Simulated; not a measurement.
Band edges of wurtzite GaN (P6_3mc) under hydrostatic pressure

Cell and atoms are relaxed with PBEsol to each stress (compression positive); bands and masses by PBE with spin-orbit coupling, rigid bands (plane waves, PAW).

```xyz
4
Lattice="3.1826 0.0000 0.0000 -1.5913 2.7562 0.0000 0.0000 0.0000 5.1854" Properties=species:S:1:pos:R:3 pbc="T T T"
Ga     0.0000     1.8375    -0.0042
Ga     1.5913     0.9187     2.5885
N      0.0000     1.8375     1.9487
N      1.5913     0.9187     4.5414
```

| stress (GPa) | ln(V/V₀) (%) | gap (eV) | mean mₑ* |
|---|---|---|---|
| -12.00 | 7.51 | 1.433 | 0.145 |
| -8.00 | 4.71 | 1.619 | 0.159 |
| -4.00 | 2.23 | 1.783 | 0.172 |
| 0 | 0 | 1.930 | 0.183 |
| 4.00 | -2.03 | 2.064 | 0.192 |
| 8.00 | -3.89 | 2.189 | 0.20 |
| 16.00 | -7.24 | 2.409 | 0.22 |

 Masses are conductivity masses at 300 K in electron masses, harmonic means over x, y and z.

Question: Estimate the bulk modulus from the two loads next to zero.

Answer: B ≈ −Δp/Δln V = 8.00 GPa/4.26 % = 188 GPa (PBEsol), a mean over this interval.

Question: How fast does the gap move on either side of zero load?

Answer: Under tension, (1.783 − 1.930) eV over -4.00 GPa = 37 meV/GPa, or about -6.6 eV per unit ln V; under compression, (2.064 − 1.930) eV over 4.00 GPa = 34 meV/GPa, or about -6.6 eV per unit ln V. The two slopes per GPa part by 3 meV/GPa, in line with the whole table, where the gap moves less per GPa from row to row as compression grows. Per unit ln V they agree: the crystal stiffens under pressure, so each further GPa changes the volume less.

Masses are those of dilute carriers in rigid bands with one relaxation time, without polarons. Third decimals of gaps are kept for the arithmetic. Every relaxation keeps the wurtzite phase (space group P6_3mc under this load), so a transition, a distortion that breaks the symmetry or fracture can't show.
